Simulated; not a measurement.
**Response to strain in SnO2**

Base system: SnO$_{2}$ in the rutile structure (space group P4_2/mnm, No. 136; a = 4.8276 Å, c = 3.2381 Å). Axes: x, y, z lie along a, b, c of the conventional cell.

Strains are applied to the cell and any free atomic positions relax.

Method: PBE, PAW, 420 eV (without spin-orbit coupling).

Candidates:
(a) uniaxial strain ε_zz = −1.80 %
(b) uniaxial strain ε_zz = −0.60 %
(c) uniaxial strain ε_zz = −3.00 %

Notes on the quantities. energy relative to the base: free energy F.

**Question.** Order them by energy relative to the base, highest first.

**Answer.** (c) uniaxial strain ε_zz = −3.00 % (+14 meV/atom), (a) uniaxial strain ε_zz = −1.80 % (+5.0 meV/atom), (b) uniaxial strain ε_zz = −0.60 % (+0.6 meV/atom)

Whether these cells are dynamically stable was not tested.
